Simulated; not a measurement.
The parent structure is In2HgTe4 (space group I-4, No. 82).

```yaml
crystal:
  lattice:
    - [-3.11570, 3.11570, 6.20232]
    - [3.11570, -3.11570, 6.20232]
    - [3.11570, 3.11570, -6.20232]
  atoms:
    - { symbol: In, position: [0.75000, 0.25000, 0.50000] }
    - { symbol: Hg, position: [0.00000, 0.00000, 0.00000] }
    - { symbol: Te, position: [0.36145, 0.42101, 0.50297] }
    - { symbol: Te, position: [0.57899, 0.08196, 0.94044] }
    - { symbol: Te, position: [0.91804, 0.85848, 0.49703] }
    - { symbol: Te, position: [0.14152, 0.63855, 0.05956] }
    - { symbol: In, position: [0.50000, 0.50000, 0.00000] }
```

Cartesian axes are those of the cell as printed.

All numbers come from PBEsol (plane waves to 420 eV, PAW, without spin-orbit coupling).

One thing is altered: an isotropic linear strain of −0.75 %, atoms relaxed at fixed cell.

Task: Predict the stress tensor and what it implies for the stiffness.

Result: Stress of the strained cell less that of the base (GPa, compression positive):
```
   0.62    0.00    0.00
   0.00    0.62    0.00
   0.00    0.00    0.65
```

Then B = −ΔP/(ΔV/V₀) with ΔV/V₀ = -0.0223 gives secant stiffness values (nonlinear terms included at this strain): B (at held cell shape, above the free-shape value) ≈ 28 GPa.

Whether these cells are dynamically stable was not tested.

The program is a code for electronic structure.
